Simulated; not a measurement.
Take HgS in the zinc blende structure (space group F-43m, No. 216; a = 5.992 Å) as the base. Axes: x, y, z lie along the cube axes.

Structures relaxed with Kohn–Sham DFT with the PBE functional, run with PAW and 420 eV plane waves, no spin-orbit coupling.

Base:

Simulated powder pattern, Mo Kα, λ = 0.71073 Å (kinematic, ideal powder, no thermal factors, no anomalous dispersion; the 10 strongest lines at most, above 2 %, up to 2θ = 40°):

| 2θ (°) | I/Imax (%) | hkl |
|---|---|---|
| 11.79 | 100 | (111) |
| 13.63 | 35 | (200) |
| 19.31 | 57 | (220) |
| 22.69 | 57 | (311) |
| 23.71 | 12 | (222) |
| 27.45 | 11 | (400) |
| 29.97 | 25 | (331) |
| 30.76 | 17 | (420) |
| 33.78 | 23 | (422) |
| 35.90 | 19 | (333) |

After one change:

Simulated powder pattern, Mo Kα, λ = 0.71073 Å (kinematic, ideal powder, no thermal factors, no anomalous dispersion; the 10 strongest lines at most, above 2 %, up to 2θ = 40°):

```tsv
2θ (°)	I/Imax (%)
11.75	100
13.49	12
13.63	23
19.22	38
19.31	19
22.50	19
22.67	38
23.63	12
29.82	17
33.73	15
```

Q: Which of these changes matches the shifts?
(A) uniaxial strain ε_zz = +1.00 %
(B) uniaxial strain ε_zz = −2.00 %
(C) uniaxial strain ε_zz = −3.00 %
(D) uniaxial strain ε_zz = +2.00 %

A: A, uniaxial strain ε_zz = +1.00 %. Its volume per atom is 27.16 Å³ against 26.89 Å³, and its space group is I-4m2 (No. 119).

Stability against distortions was not tested. All final runs are without spin polarisation.
